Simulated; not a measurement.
## Variants of one calculation on I (Cmce, 4 atoms in the cell)

```
I
1.0
    2.34063    -3.55248     0.00000
    2.34063     3.55248     0.00000
    0.00000     0.00000     9.56777
I
4
Direct
  0.84600   0.84600   0.88300
  0.65400   0.65400   0.38300
  0.34600   0.34600   0.61700
  0.15400   0.15400   0.11700
```

Base run A: PBE, PAW files, self-consistent single point.

Its settings: basis.ecutwfc = 30.9 Ry; kpoints.mp_grid.grid = 7 7 3; hamiltonian.xc = pbe; hamiltonian.pseudopotentials = {kind: paw} (the program's default PAW files); scf.occupations.method = gaussian; scf.occupations.width = 0.0037 Ry.

The starting cell has typed, rounded lattice constants, without a prior relaxation at this level. Its lattice was rescaled by a random factor within 2.5 % of one. Spin-orbit coupling is off. In the base run, with a pressure of about 3 GPa the cell is away from its equilibrium volume at this level. In the base run, forces exceed 1 eV/Å. The program's pressure includes its estimate of the finite-basis (Pulay) stress.

ΔF is the free energy per atom less that of run A. A dash stands where there is no value to compare (another energy zero or no entropy term, no result, no spin, no clean gap, or a mesh too coarse for one). Absolute energies have different zeros for different potentials, functionals, Hubbard and dispersion terms and are not compared across them.

Runs:
- B: hamiltonian.dispersion: default → d3bj [PBE-D3BJ]
- C: scf.occupations.width: 0.0037 Ry → 0.0367 Ry
- D: kpoints.mp_grid.grid: 7 7 3 → 5 5 2
- E: kpoints.mp_grid.grid: 7 7 3 → 9 9 4
- F: 2 x 2 x 1 supercell, mesh divided and rounded up; kpoints.mp_grid.grid: 7 7 3 → 4 4 3
- G: crystal.symmetry.detect: default → false
- H: scf.mixing.algorithm: default (the program chose MSR1) → msr1; scf.mixing.ndim: default → 2
- I: scf.mixing.algorithm: default (the program chose MSR1) → anderson; scf.mixing.beta: default → 0.3

```
run  ΔF (meV/atom)  pressure (GPa)  largest force (eV/Å)  gap on the mesh (eV)  k-points  valence electrons
---  -------------  --------------  --------------------  --------------------  --------  -----------------
A             0.00            3.17                 1.043                 1.352        32                 68
B                –            1.70                 1.050                 1.352        32                 68
C            -0.86            3.20                 1.060                     –        32                 68
D             1.49            3.19                 1.035                 1.396        18                 68
E             0.06            3.17                 1.042                 1.306        75                 68
F             0.02            3.17                 1.042                 1.313        14                272
G             0.00            3.17                 1.043                 1.352        74                 68
H             0.00            3.17                 1.043                 1.352        32                 68
I             0.00            3.17                 1.043                 1.352        32                 68
```

Run E against A: The free energy is nearly the same (within 1 meV/atom), the pressure stays at 3.17 GPa, the largest force moves little (1.043 to 1.042 eV/Å) and the gap on the mesh goes from 1.352 to 1.306 eV.

Run C against A: The free energy hardly moves (within 1 meV/atom), the pressure moves little (3.17 to 3.20 GPa) and the largest force goes from 1.043 to 1.060 eV/Å.

Keys are those of the program.
